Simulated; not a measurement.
Thermal properties of TaC (rock salt, Fm-3m) at 300 K from quasi-harmonic lattice dynamics (plane waves, PAW), for several functionals and conditions. The first row is the reference, at zero pressure. Spin-orbit coupling is not included.

| run | q mesh / k mesh | V (Å³/atom) | α_L (10⁻⁶/K) | bulk modulus B_T (GPa) | γ | C_P (J/mol/K) |
|---|---|---|---|---|---|---|
| PBEsol | 4×4×4 / 12×12×12 | 11.03 | 5.9 | 330 | 2.06 | 37.9 |
| PBE | 4×4×4 / 12×12×12 | 11.31 | 6.6 | 309 | 2.18 | 38.5 |
| PBEsol, pressure 15 GPa | 4×4×4 / 12×12×12 | 10.58 | … | … | 1.85 | 36.5 |
| PBEsol, pressure 30 GPa | 4×4×4 / 16×16×16 | 10.21 | 3.4 | 455 | 1.64 | 35.0 |
| PBEsol, pressure 5 GPa | 4×4×4 / 12×12×12 | 10.87 | 5.3 | 352 | 1.98 | 37.4 |

### Question
Complete the blanks.

### Answer

- PBEsol, pressure 15 GPa, α_L (10⁻⁶/K): 4.4
- PBEsol, pressure 15 GPa, bulk modulus B_T (GPa): 394

Whether this phase is the stable one at each condition was not tested.

The PAW data sets were generated under PBE and serve the other functionals too.

The program is a code for electronic structure.
